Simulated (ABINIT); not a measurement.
# Several settings converged on InP (R3m, 2 atoms in the cell)

```yaml
crystal:
  lattice:
    - [0.00000, 2.92619, 2.92619]
    - [2.92619, 0.00000, 2.92619]
    - [2.92619, 2.92619, 0.00000]
  atoms:
    - { symbol: In, position: [0.00493, 0.00493, 0.00493] }
    - { symbol: P, position: [0.25000, 0.25000, 0.25000] }
```

Base method: LDA (PW92), norm-conserving pseudopotentials (PseudoDojo nc-sr-04 LDA standard) (plane waves; ABINIT).

Base settings: pseudos = [In.upf, P.upf]; ecut = 70 Ry; occopt = 3; tsmear = 0.00073499 Ha; ngkpt = 4 4 4; nshiftk = 1; shiftk = 0 0 0; potentials = PseudoDojo nc-sr-04 LDA standard; nband = 14; kptopt = 1.

The count of work is k-points × plane waves × bands × iterations; it is no time. Core times come from one kind of shared machine, to one figure; runs under 30 s give none.

**Shifted k-point meshes**

In this ladder: shiftk = 0.5 0.5 0.5.

Only quantities that move along the ladder and can be compared are tabulated.

```csv
ngkpt,free energy less the last step's (meV/atom),pressure (GPa),largest difference of a force vector from the last step's (eV/Å),count of work / last,core time / last (rough)
2 2 2,49.31,-0.82,0.650,0.0071,–
3 3 3,4.05,-0.99,0.131,0.021,–
4 4 4,0.44,-0.99,0.030,0.032,–
5 5 5,0.11,-0.98,0.005,0.068,0.1
6 6 6,0.07,-0.98,0.001,0.100,0.1
8 8 8,0.04,-0.97,0.002,0.21,0.2
10 10 10,0.02,-0.97,0.001,0.35,0.5
11 11 11,0.01,-0.97,0.000,0.52,1
14 14 14,0.00,-0.97,0.000,1.0,1
```

Coarsest ngkpt that holds the free energy within 0.5 meV/atom of the last step, with all finer ones: 4 4 4, at 0.032 of the last step's count of work; the step before is off by 4.1 meV/atom.

Coarsest ngkpt that holds the pressure within 0.1 GPa of the last step, with all finer ones: 3 3 3, at 0.021 of the last step's count of work; the step before is off by 0.15 GPa.

Coarsest ngkpt that holds the forces within 0.01 eV/Å of the last step, with all finer ones: 5 5 5, at 0.068 of the last step's count of work and about 0.1 of the last step's time; the step before is off by 0.030 eV/Å.

**The width of Fermi-Dirac smearing**

The mesh stays at the base's, so the ladder's end is converged at best in this setting alone.

The base run has a gap of 0.43 eV on this mesh, so narrow widths leave the bands filled or empty, while wide ones excite electrons across the gap and lower the free energy.

Only quantities that move along the ladder and can be compared are tabulated; pressure and forces are left out.

```csv
tsmear,free energy less the last step's (meV/atom)
0.0367493 Ha,-460.57
0.0183747 Ha,-60.04
0.00734986 Ha,-2.98
0.00367493 Ha,0.00
```

Widest tsmear that holds the free energy within 5 meV/atom: not settled: the last two steps still differ by 3.0 meV/atom, over half the tolerance, so the ladder does not show it.

On the base run: the starting cell has typed, rounded lattice constants, without a prior relaxation at this level. Its lattice was rescaled by up to half a per cent. One atom was moved a little off its site on purpose.
